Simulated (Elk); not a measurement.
Elk run on AlAs (F-43m, 2 atoms in the cell): self-consistent single point.

Computed with Elk with PBEsol, all-electron FP-LAPW, Elk's shipped species files, APW+lo basis with extra local orbitals.

```yaml
crystal:
  lattice:
    - [0.00000, 2.78767, 2.78767]
    - [2.78767, 0.00000, 2.78767]
    - [2.78767, 2.78767, 0.00000]
  atoms:
    - { symbol: Al, position: [0.00000, 0.00000, 0.00000] }
    - { symbol: As, position: [0.75000, 0.75000, 0.75000] }
```

Reference input (self-consistent single point, DFT, PBEsol, all-electron FP-LAPW, Elk's shipped species files, APW+lo basis with extra local orbitals): xctype = 22; rgkmax = 7.5; stype = 0; swidth = 0.0001 Ha; ngridk = 6 6 6; vkloff = 0.5 0.5 0.5; gmaxvr = 14 1/bohr; nxlo = 2; lorbcnd = true; rmtscf = 0.93; lmaxi = 3; maxscl = 100. This run's input differs from it in these lines:

```diff
@@ -7,3 +7,3 @@
 rgkmax
-  7.5
+  8.55
```

Log, with long lists cut:

```
│ Self-consistent loop started │
│ Loop number : 1 │
 total energy                :     -2506.91084418
│ Loop number : 2 │
 total energy                :     -2506.84561194
RMS change in Kohn-Sham potential (target) :   0.4325611445     (  0.1000000000E-05)
Absolute change in total energy (target)   :   0.6523223998E-01 (  0.1000000000E-03)
│ Loop number : 3 │
 total energy                :     -2505.04735002
RMS change in Kohn-Sham potential (target) :   0.2742458111     (  0.1000000000E-05)
Absolute change in total energy (target)   :    1.814569987     (  0.1000000000E-03)
│ Loop number : 4 │
   [... lines left out ...]
Absolute change in total energy (target)   :   0.3500104408E-03 (  0.1000000000E-03)
│ Loop number : 13 │
 total energy                :     -2501.95743251
RMS change in Kohn-Sham potential (target) :   0.1957509799E-06 (  0.1000000000E-05)
Absolute change in total energy (target)   :   0.1174035069E-03 (  0.1000000000E-03)
│ Loop number : 14 │
 total energy                :     -2501.95742495
RMS change in Kohn-Sham potential (target) :   0.6136201172E-07 (  0.1000000000E-05)
Absolute change in total energy (target)   :   0.3691229904E-04 (  0.1000000000E-03)
Convergence targets achieved

│ Loop number : 15 │

Energies :
 Fermi                       :     0.174875196178
 total energy                :     -2501.95742646

Density of states at Fermi energy :   0.8503670707E-05
 (states/Hartree/unit cell)

Estimated indirect band gap :   0.5844594096E-01
 from k-point     56 to k-point     16
Estimated direct band gap   :   0.1065133258
 at k-point     56

Charges :
 core                        :    22.00000000
 valence                     :    24.00000000
 interstitial                :    3.802314321
 muffin-tins (core leakage)
  species :    1 (Al)
   atom    1                 :    10.98690089     (  0.1088582109E-02)
  species :    2 (As)
   atom    1                 :    31.21078479     (  0.4068474209E-03)
 total in muffin-tins        :    42.19768568
 total calculated charge     :    45.98392919
 total charge                :    46.00000000
 error                       :   0.1607081171E-01

│ Self-consistent loop stopped │
```

The run converged in 15 iterations. The count includes the last loop, which Elk runs after its targets are met. Against the reference run the total energy drops by 24.2 meV/atom and the gap on the mesh hardly changes (1.591 to 1.590 eV).

The starting cell comes from a database of computed structures (which also holds hypothetical and non-ambient phases and stackings), without a prior relaxation at this level. Its lattice was rescaled by a random factor within 2.5 % of one. Values depend on the basis (sphere radii, cutoffs, local orbitals), which need not be converged. The shifted mesh does not hold Γ, so a gap read on it misses any band edge there.
